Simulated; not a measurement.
Start of a relaxation of cubic ZrO2 (0 0 1) on alpha cristobalite (0 0 1) (film strained to the substrate, started from cuts of the bulks and a machine-learned relaxation; slabs Si8O16 and O20Zr12, which can lie off the formulas), prepared with a machine-learned potential:

```
CELL_PARAMETERS angstrom
      5.08305     0.00000     0.00611
      0.00000     5.08305     0.01264
      1.30718     1.76987    30.51965
ATOMIC_POSITIONS crystal
  Si 0.17241 0.14862 0.16803
  Si 0.63522 0.78523 0.05099
  Si 0.68961 0.26023 0.10934
  Si 0.24480 0.62828 0.22580
  O  0.21832 0.33431 0.20830
  O  0.38525 0.21485 0.12756
  O  0.73541 0.56187 0.09017
  O  0.87934 0.19959 0.15028
  O  0.87111 0.73188 0.00939
  O  0.19721 0.84121 0.18502
  O  0.54121 0.66266 0.24234
  O  0.76075 0.06465 0.07004
  Si 0.09843 0.05296 0.39789
  Si 0.72839 0.69904 0.28332
  Si 0.61538 0.17815 0.34065
  Si 0.11323 0.53365 0.45770
  O  0.15328 0.23713 0.43848
  O  0.31102 0.12594 0.35748
  O  0.65472 0.48555 0.32376
  O  0.80296 0.11143 0.38147
  O  0.03370 0.66468 0.26643
  O  0.12428 0.74231 0.41354
  O  0.40263 0.58352 0.48021
  O  0.68957 0.99354 0.30039
  O  0.03539 0.83073 0.57651
  O  0.54328 0.31438 0.57601
  O  0.53496 0.81492 0.59064
  O  0.03682 0.32021 0.59087
  O  0.98569 0.75262 0.74867
  O  0.48731 0.25064 0.74878
  O  0.48108 0.74397 0.76527
  O  0.98401 0.24734 0.76535
  O  0.50587 0.78096 0.67824
  O  0.00599 0.27778 0.67835
  O  0.01168 0.78349 0.66278
  O  0.50987 0.28788 0.66256
  O  0.95889 0.69398 0.92188
  O  0.45805 0.19535 0.92324
  O  0.45582 0.69222 0.93959
  O  0.95511 0.18798 0.94060
  O  0.46204 0.71344 0.85202
  O  0.96391 0.21675 0.85240
  O  0.96505 0.72343 0.83492
  O  0.46851 0.21848 0.83556
  Zr 0.77074 0.54862 0.62681
  Zr 0.26995 0.04776 0.62676
  Zr 0.29889 0.58704 0.54325
  Zr 0.80188 0.08722 0.54074
  Zr 0.72524 0.48481 0.80025
  Zr 0.22518 0.98497 0.80014
  Zr 0.24723 0.51598 0.71352
  Zr 0.74714 0.01581 0.71336
  Zr 0.69729 0.42763 0.97186
  Zr 0.19087 0.91829 0.97386
  Zr 0.20939 0.44468 0.88749
  Zr 0.70500 0.94679 0.88692
```

These are PBE (plane waves to 420 eV, PAW) values and carry that method's errors. No spin–orbit coupling; the runs are not spin-polarised. Its k-point mesh 5×5×1, Fermi–Dirac width 0.05 eV.

Held fixed: cell quantities a, b, gamma; free forces relaxed under 0.04 eV/Å.

**Question.** What does it relax into, and how much energy is released?

**Answer.** The energy falls by 4.073 eV, and the end has space group P1.

```
CELL_PARAMETERS angstrom
      5.08239     0.00195    -0.08240
      0.00149     5.07867     0.21145
      0.77742     2.96483    29.56115
ATOMIC_POSITIONS crystal
  Si 0.15564 0.11538 0.16389
  Si 0.63566 0.79961 0.04108
  Si 0.65653 0.27561 0.10463
  Si 0.23323 0.56561 0.22458
  O  0.22504 0.28302 0.20494
  O  0.36259 0.17695 0.12157
  O  0.66069 0.59910 0.09113
  O  0.86105 0.18799 0.14554
  O  0.90925 0.71300 0.01307
  O  0.16423 0.80090 0.18361
  O  0.52791 0.60783 0.24305
  O  0.72986 0.12173 0.05978
  Si 0.13786 0.88151 0.40473
  Si 0.72977 0.60123 0.28523
  Si 0.64529 0.05181 0.34595
  Si 0.11469 0.34074 0.46255
  O  0.20351 0.01768 0.45177
  O  0.34901 0.98152 0.36475
  O  0.65685 0.36613 0.32633
  O  0.84752 0.98893 0.38829
  O  0.02670 0.55897 0.26685
  O  0.13770 0.55736 0.41451
  O  0.38792 0.43268 0.48954
  O  0.71837 0.88377 0.30494
  O  0.05288 0.03888 0.54886
  O  0.54480 0.44226 0.57214
  O  0.51585 0.93054 0.58131
  O  0.06227 0.52014 0.59313
  O  0.04931 0.89777 0.73514
  O  0.51832 0.27771 0.75194
  O  0.51648 0.76983 0.76126
  O  0.04669 0.36316 0.77764
  O  0.45678 0.84299 0.67102
  O  0.92209 0.43816 0.68563
  O  0.92340 0.97668 0.64347
  O  0.45037 0.35150 0.66138
  O  0.04091 0.76166 0.91644
  O  0.51573 0.14256 0.93307
  O  0.51384 0.63021 0.94220
  O  0.06488 0.25069 0.96731
  O  0.43798 0.69385 0.85160
  O  0.91097 0.29177 0.86976
  O  0.90932 0.82506 0.82605
  O  0.44390 0.20180 0.84265
  Zr 0.72438 0.63257 0.62568
  Zr 0.24774 0.15546 0.61399
  Zr 0.28697 0.72916 0.53281
  Zr 0.70703 0.21523 0.52577
  Zr 0.71249 0.48091 0.80756
  Zr 0.24544 0.99061 0.79624
  Zr 0.25172 0.55656 0.71650
  Zr 0.71833 0.06536 0.70539
  Zr 0.69723 0.32990 0.98671
  Zr 0.24726 0.85275 0.97708
  Zr 0.23732 0.41556 0.89935
  Zr 0.70680 0.91711 0.88638
```
